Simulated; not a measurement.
Base system: FeAs2 (space group Pnnm, No. 58; non-magnetic).

```yaml
crystal:
  lattice:
    - [5.24355, 0.00000, 0.00000]
    - [0.00000, 5.90609, 0.00000]
    - [0.00000, 0.00000, 2.84081]
  atoms:
    - { symbol: Fe, position: [0.00000, 0.00000, 0.00000] }
    - { symbol: Fe, position: [0.50000, 0.50000, 0.50000] }
    - { symbol: As, position: [0.17928, 0.36039, 0.00000] }
    - { symbol: As, position: [0.82072, 0.63961, 0.00000] }
    - { symbol: As, position: [0.67928, 0.13961, 0.50000] }
    - { symbol: As, position: [0.32072, 0.86039, 0.50000] }
```

Cartesian axes are those of the cell as printed.

Computed with PBEsol, no SOC.

Before the change:

Shortest interatomic distance: 2.327 Å
Band gap: 0.25 eV

Modification: the cell is compressed by 0.98 % along y with no lateral relaxation; the atoms relax in the strained cell.

Predict the new shortest interatomic distance.

The shortest interatomic distance decreases by 0.017 Å, from 2.327 Å to 2.310 Å.

Predict the new band gap.

The band gap drops by 0.03 eV (0.25 eV → 0.22 eV).

Whether these cells are dynamically stable was not tested. Starting moments died away, wholly or in part, for the base; another magnetic solution may exist. All final runs are without spin polarisation. The zero or small gap of FeAs2 can change with the level of theory.
